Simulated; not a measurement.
Worked example: self-consistent single point of TiSi₂ (C2, 6 atoms in the cell) in the unnamed code.

Computed with PBE (plane waves, PAW; the unnamed code).

The change in words: lattice scaled by 0.98; kpoints.mp_grid.grid: 7 7 7 → 10 10 10; scf.occupations.width: 0.1 eV → 0.05 eV. Reference geometry:
```
CELL_PARAMETERS angstrom
      0.00000     4.12987     4.27569
      2.39668     0.00000     4.27569
      2.39668     4.12987     0.00000
ATOMIC_POSITIONS crystal
  Ti 0.50585 0.50585 0.49415
  Ti 0.75000 0.75000 0.75000
  Si 0.83743 0.16257 0.83743
  Si 0.16257 0.83743 0.16257
  Si 0.41257 0.08743 0.41257
  Si 0.08743 0.41257 0.08743
```

Reference input (self-consistent single point, DFT, PBE, plane waves, default PAW files): basis.ecutwfc = 420 eV; kpoints.mp_grid.grid = 7 7 7; hamiltonian.xc = pbe; hamiltonian.pseudopotentials = {kind: paw} (the program's default PAW files); scf.occupations.method = gaussian; scf.occupations.width = 0.1 eV. This run's input differs from it in these lines:

Unnamed-code input:
```diff
@@ -2,5 +2,5 @@
   lattice:
-    - [0.000000, 4.129868, 4.275689]
-    - [2.396679, 0.000000, 4.275689]
-    - [2.396679, 4.129868, 0.000000]
+    - [0.000000, 4.047271, 4.190175]
+    - [2.348745, 0.000000, 4.190175]
+    - [2.348745, 4.047271, 0.000000]
   atoms:
@@ -15,3 +15,3 @@
 kpoints:
-  mp_grid: { grid: [7, 7, 7] }
+  mp_grid: { grid: [10, 10, 10] }
 hamiltonian:
@@ -20,3 +20,3 @@
 scf:
-  occupations: { method: gaussian, width: 0.1 }
+  occupations: { method: gaussian, width: 0.05 }
 output:
```

Log, with long lists cut:

```
SCF iter   1: F=—  HF=-7545.735513 eV  |F-HF|=—  |Δ(HF+E_count)|=         —  Δρ=4.46e-3  dr2=2.39e-2  ethr=1.77e-3  ⟨swp⟩=6.2  Hψ=37216  notcnv=0  defer=13
all-band conjugate gradients solve this SCF's bands
preconditioner: auto → Kerker (q_TF=auto, 2.432 Å⁻¹)
SCF iter   2: F=—  HF=-7545.732600 eV  |F-HF|=—  |Δ(HF+E_count)|=   2.91e-3  Δρ=2.19e-3  dr2=5.11e-3  ethr=5.97e-5  ⟨swp⟩=2.0  Hψ=10637  notcnv=0  defer=387
SCF iter   3: F=—  HF=-7545.731911 eV  |F-HF|=—  |Δ(HF+E_count)|=   6.89e-4  Δρ=5.47e-4  dr2=3.31e-4  ethr=1.28e-5  ⟨swp⟩=2.1  Hψ=9301  notcnv=0  defer=387
SCF iter   4: F=—  HF=-7545.731846 eV  |F-HF|=—  |Δ(HF+E_count)|=   6.47e-5  Δρ=9.61e-5  dr2=6.60e-6  ethr=8.29e-7  ⟨swp⟩=2.0  Hψ=10026  notcnv=0  defer=387
SCF iter   5: F=—  HF=-7545.731839 eV  |F-HF|=—  |Δ(HF+E_count)|=   7.65e-6  Δρ=1.68e-5  dr2=1.44e-7  ethr=1.65e-8  ⟨swp⟩=2.0  Hψ=9690  notcnv=0  defer=387
SCF iter   6: F=-7545.731839 eV  HF=-7545.731839 eV  |F-HF|=2.78e-9  |Δ(HF+E_count)|=   1.61e-8  Δρ=2.36e-6  dr2=4.64e-9  ethr=2.50e-10  ⟨swp⟩=8.4  Hψ=29935  notcnv=0
SCF 1 converged in 6 iterations: F = -7545.731839 eV  dr2 = 4.64e-9
Free energy (F): -7545.731839 eV
Internal energy: -7545.729216 eV  (E = F + TS)
E sigma→0 (E₀):  -7545.730528 eV
Entropy (-TS):   -0.002622 eV (-0.437 meV/atom)
Fermi energy:    13.391005 eV
--- Forces (eV/Å), atoms counted from 1 ---
  atom   1  Ti     0.00000000    -0.00000000    -0.87323889
  atom   2  Ti     0.00000000     0.00000000     0.08754829
  atom   3  Si     0.00718174    -0.07325246     0.03603241
  atom   4  Si    -0.00718174     0.07325246     0.03603241
  atom   5  Si     0.18416105     0.06382800     0.35681152
  atom   6  Si    -0.18416105    -0.06382800     0.35681152
--- Stress (GPa, compression-positive) ---
       11.049171      -0.667954      -0.000000
       -0.667953       9.064421       0.000000
       -0.000000       0.000000      12.827131
  P = ⅓ Tr σ = 10.9802 GPa (109.802 kbar)
  The stress holds the Pulay correction. Without it, at fixed plane waves, as pw.x and ABINIT print it: P = 10.9493 GPa
```

The run converged in 6 iterations. Against the reference run the free energy goes up by 27.7 meV/atom, the pressure goes from 0.81 to 10.98 GPa and the largest force goes from 0.718 to 0.873 eV/Å.

The starting cell comes from a database of computed structures (which also holds hypothetical and non-ambient phases and stackings), without a prior relaxation at this level. Its lattice was rescaled by up to half a per cent. One atom was moved a little off its site on purpose. For this run, on top of that: lattice scaled by 0.98. Spin polarisation is off. With a pressure of about 11 GPa the cell is away from its equilibrium volume at this level. The unnamed code's pressure includes its estimate of the finite-basis (Pulay) stress.

Cost on one core of a shared machine: roughly 50 s.
